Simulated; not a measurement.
fcc Pd (1 1 1) on wurtzite GaN (0 0 1) (film strained to the substrate, faces as cut)

A periodic stack without vacuum, fcc Pd (1 1 1) on wurtzite GaN (0 0 1) (film strained to the substrate, faces as cut): substrate slab Ga18N18, film Pd16, surface cells [[-1, 1], [-1, -2]] and [[0, -2], [2, 0]], film strained by 0.0 and 0.0 %, faces Ga/N and Pd/Pd as cut (like faces can put a slab off its formula). The cut runs through the closely spaced Ga–N double layers, so each GaN face atom lost three bonds, not one as on the usual polar surfaces.

The start was prepared with a machine-learned potential, and the result is one local minimum, with the in-plane cell held and forces under 0.04 eV/Å; the film can end far from its bulk form.

Method: PBE (plane waves to 420 eV, PAW). Spin–orbit coupling is left out; the runs are not spin-polarised; PBE gaps are too small against experiment. Its k-point mesh 6×6×1, Fermi–Dirac width 0.05 eV.

* **interface area**: 26.9 Å²
* **period**: 25.32 Å
* **gaps between the outermost planes at the two interfaces**: 0.74 and 1.78 Å
* **Ga–Pd contacts across the interfaces within 1.22 times the sum of covalent radii**: 10, mean 2.59 Å
* **N–Pd contacts across the interfaces within 1.22 times the sum of covalent radii**: 8, mean 1.99 Å
* **estimate of the barrier**: withheld, since the two interfaces are unlike
* **slope of the mean potential energy in the substrate**: +6.1 MV/cm × e

```
CELL_PARAMETERS angstrom
      5.57441    -0.00022     0.04203
     -2.78737     4.82760     0.02696
      0.19418    -0.27944    25.31772
ATOMIC_POSITIONS crystal
  Ga 0.06016 0.40351 0.03684
  Ga 0.37615 0.04608 0.03595
  Ga 0.67480 0.62679 0.03508
  Ga 0.36237 0.35969 0.14054
  Ga 0.69650 0.02520 0.13807
  Ga 0.02878 0.69411 0.13986
  N  0.03358 0.36245 0.11421
  N  0.36355 0.02738 0.11380
  N  0.69596 0.68849 0.11289
  N  0.35755 0.36020 0.21770
  N  0.69092 0.02617 0.21622
  N  0.02390 0.69390 0.21728
  Ga 0.02113 0.35936 0.24308
  Ga 0.35670 0.02664 0.24315
  Ga 0.68927 0.69466 0.24334
  Ga 0.34859 0.36063 0.34683
  Ga 0.68180 0.02765 0.34700
  Ga 0.01564 0.69377 0.34678
  N  0.01665 0.36007 0.32062
  N  0.35073 0.02719 0.32066
  N  0.68390 0.69438 0.32084
  N  0.34386 0.36148 0.42443
  N  0.67604 0.02821 0.42446
  N  0.01068 0.69367 0.42426
  Ga 0.00830 0.36025 0.45067
  Ga 0.34018 0.02753 0.45068
  Ga 0.67696 0.69608 0.45033
  Ga 0.34083 0.36814 0.55394
  Ga 0.66335 0.02901 0.55411
  Ga 0.00215 0.69039 0.55467
  N  0.00288 0.35822 0.52844
  N  0.33237 0.02785 0.52845
  N  0.67603 0.70065 0.52751
  N  0.41662 0.43850 0.62755
  N  0.62704 0.02423 0.63151
  N  0.99814 0.65670 0.63222
  Pd 0.80368 0.32958 0.68358
  Pd 0.24455 0.27848 0.69252
  Pd 0.74450 0.77500 0.66147
  Pd 0.30149 0.83680 0.68423
  Pd 0.10244 0.97107 0.77728
  Pd 0.61294 0.98118 0.77391
  Pd 0.10978 0.48294 0.77700
  Pd 0.60943 0.47878 0.77612
  Pd 0.43643 0.64057 0.86594
  Pd 0.93360 0.63787 0.86659
  Pd 0.43477 0.13844 0.86836
  Pd 0.93962 0.15053 0.86659
  Pd 0.74610 0.29425 0.96474
  Pd 0.27045 0.29531 0.96408
  Pd 0.77225 0.82341 0.95212
  Pd 0.24652 0.77178 0.95867
```
